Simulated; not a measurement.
## Band gap of MgB4 (Pnma, No. 62) at several levels of theory

No measured value is used here.

| level (code) | value (eV) | cell (Å³/atom) |
|---|---|---|
| LDA | 0.25 (indirect) | 9.04 |
| PBEsol | 0.23 (indirect) | 9.04 |
| r²SCAN | (withheld) | 9.04 |
| r²SCAN-D4 | 0.46 | 8.80 |
| r²SCAN+rVV10 | 0.45 | 8.86 |
| B3LYP (VWN-RPA form) | (withheld) | 9.04 |
| HSE06 | 0.57 (indirect) | 9.04 |
| PBE0 | 1.15 (indirect) | 9.04 |
| r²SCAN0 | (withheld) | 9.04 |

### Question
Some entries are withheld; supply them.

### Answer

- r²SCAN, value (eV): 0.35 (indirect)
- B3LYP (VWN-RPA form), value (eV): 1.07 (indirect)
- r²SCAN0, value (eV): 1.20 (indirect)

Computed values are for a static lattice.  r²SCAN-D4, r²SCAN+rVV10: the gap is read on the k mesh or supercell of the run alone and can be too large. Values are at the measured cell; r²SCAN-D4 at the level's own equilibrium cell (an interatomic distance there lies near a switch of the dispersion term, which can move the cell); r²SCAN+rVV10 at the level's own equilibrium cell. Cutoffs and k meshes differ between the levels. The program's density-functional and Hartree–Fock values are scalar-relativistic unless marked +SOC, with PAW data made under PBE.
